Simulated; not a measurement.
Consider GaN (space group Pnma, No. 62; a = 6.065 Å, b = 3.295 Å, c = 5.409 Å).

Calculations: PBE, no SOC, not spin-polarised (magnetism of the holes was not tried).

Before the change:

The gap between the host's bands is 1.61 eV. The gap character is direct at Γ.

Modification: hole doping at 7.0×10^21 cm⁻³ (0.757 per cell), with a uniform compensating background at fixed cell and a 300 K Fermi–Dirac width.

**Question.** Predict the new gap between the host's bands.

**Answer.** The gap between the host's bands grows by 0.25 eV to 1.86 eV.

**Question.** What does the calculation give for the largest internal atomic displacement after the change?

**Answer.** The largest internal atomic displacement amounts to 0.022 Å.

**Question.** How does this affect the Fermi level from band edge?

**Answer.** The Fermi level relative to the doped band's edge (positive inside the band; to 0.05 eV) is +0.40 eV.

**Question.** What does the calculation give for the gap character after the change?

**Answer.** The gap character stays direct at Γ.

Charged cell with a jellium background: band edges are those of the host's band count, and energies are not comparable with the neutral cell. No symmetry-breaking start was tried, so stability is untested. This is a hypothetical structure of GaN, not its wurtzite ground state.
